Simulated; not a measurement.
# Alloy series in Re

Start from Re in the hcp (Mg type) structure (space group P6_3/mmc, No. 194; a = 2.751 Å, c = 4.441 Å).

The other end (x = 1) is Ti in the hcp (Mg type) structure (space group P6_3/mmc, No. 194): 16.73 Å³/atom, gap zero.

Ti replaces a fraction x of Re; each row is one arrangement (x, atoms in the cell, starting space group or random), fully relaxed.

Levels (PAW): PBEsol (420 eV, scalar-relativistic without spin-orbit coupling); r2SCAN (500 eV, no SOC).

Pressures by level, all at the geometries relaxed with PBEsol:

```json
[
 {"case": "base", "PBEsol": "0.0 GPa", "r2SCAN": "3.9 GPa"},
 {"case": "x(Ti) = 0.375, 8 atoms, Pmm2", "PBEsol": "0.0 GPa", "r2SCAN": "4.7 GPa"},
 {"case": "x(Ti) = 0.625, 8 atoms, Pmm2", "PBEsol": "0.0 GPa", "r2SCAN": "4.7 GPa"},
 {"case": "x(Ti) = 0.75, 8 atoms, C2", "PBEsol": "0.0 GPa", "r2SCAN": "…"},
 {"case": "x(Ti) = 0.75, 4 atoms, Imm2", "PBEsol": "0.0 GPa", "r2SCAN": "4.7 GPa"}
]
```

**Question.** Some entries are withheld; estimate them.

**Answer.** 
- x(Ti) = 0.75, 8 atoms, C2, r2SCAN: 4.6 GPa

Single points use the geometry relaxed with PBEsol. Their cutoffs differ, which shifts pressures a little. Each cell is one ordered arrangement of few atoms, which overstates ordering effects compared with a random alloy. Spin-orbit coupling, missing from the scalar runs, can matter with Re. Stability against distortions was not tested. The final runs are not spin-polarised. An odd electron count without spin: Ti3Re5, Ti5Re3 and Ti3Re. Under x(Ti) = 0.375, 8 atoms, Pmm2, x(Ti) = 0.625, 8 atoms, Pmm2 and x(Ti) = 0.75, 4 atoms, Imm2 the cell changed shape so far that it is another structure.
